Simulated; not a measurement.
Start of a relaxation of Sc-slab on SnS2 (a run towards one local minimum of the spacing) (SnS2 octahedral (1T); layers strained to one cell):

```xyz
25
Lattice="6.3467 0.0000 0.0000 -3.1734 5.4964 0.0000 0.0000 0.0000 31.5100" Properties=species:S:1:pos:R:3 pbc="T T T"
S     -1.0578     5.4964     9.0000
S      2.1156     3.6643     9.0000
S     -1.0578     1.8321     9.0000
Sn     0.0000     0.0000    10.4800
Sn     0.0000     3.6643    10.4800
Sn     3.1734     1.8321    10.4800
S      1.0578     1.8321    11.9600
S      1.0578     5.4964    11.9600
S     -2.1156     3.6643    11.9600
Sc     3.1734     3.6643    14.8600
Sc     4.7600     0.9161    14.8600
Sc     0.0000     3.6643    14.8600
Sc     1.5867     0.9161    14.8600
Sc     1.5867     4.5804    17.4100
Sc     3.1734     1.8321    17.4100
Sc    -1.5867     4.5804    17.4100
Sc     0.0000     1.8321    17.4100
Sc     3.1734     3.6643    19.9600
Sc     4.7600     0.9161    19.9600
Sc     0.0000     3.6643    19.9600
Sc     1.5867     0.9161    19.9600
Sc     1.5867     4.5804    22.5100
Sc     3.1734     1.8321    22.5100
Sc    -1.5867     4.5804    22.5100
Sc     0.0000     1.8321    22.5100
```

Calculation: PBE+D3(BJ) (plane waves to 420 eV, PAW). Scalar-relativistic, without spin–orbit coupling. Its k-point mesh 6×6×1, Fermi–Dirac width 0.05 eV. A dipole correction is on.

Held fixed: the whole cell; x and y of atoms 18, 19, 20, 21, 22, 23, 24, 25 are held; free forces relaxed under 0.012 eV/Å.

What does it relax into, and how much energy is released?

The energy falls by 4.741 eV, and the end has space group P3, which the start had and the run cannot lower; the largest move of an atom within the cell is 1.257 Å (S9).

```xyz
25
Lattice="6.3467 0.0000 0.0000 -3.1734 5.4964 0.0000 0.0000 0.0000 31.5100" Properties=species:S:1:pos:R:3 pbc="T T T"
S     -1.0662     5.5116     8.6095
S      2.1330     3.6640     8.6095
S     -1.0667     1.8172     8.6095
Sn     0.0000     0.0000    10.1083
Sn     0.0000     3.6643    10.0779
Sn     3.1734     1.8321    10.1078
S      0.8711     2.1388    13.1651
S      0.8856     5.1815    13.1651
S     -1.7567     3.6726    13.1651
Sc     2.6342     3.6400    14.3906
Sc     5.0086     1.3951    14.3906
Sc     0.0000     3.6643    15.1349
Sc     1.8772     0.4613    14.3906
Sc     1.5769     4.6460    17.4472
Sc     3.1734     1.8321    17.0649
Sc    -1.6387     4.5391    17.4472
Sc     0.0617     1.8077    17.4472
Sc     3.1734     3.6643    19.9681
Sc     4.7600     0.9161    19.9681
Sc     0.0000     3.6643    19.9600
Sc     1.5867     0.9161    19.9681
Sc     1.5867     4.5804    22.4819
Sc     3.1734     1.8321    22.6390
Sc    -1.5867     4.5804    22.4819
Sc     0.0000     1.8321    22.4819
```
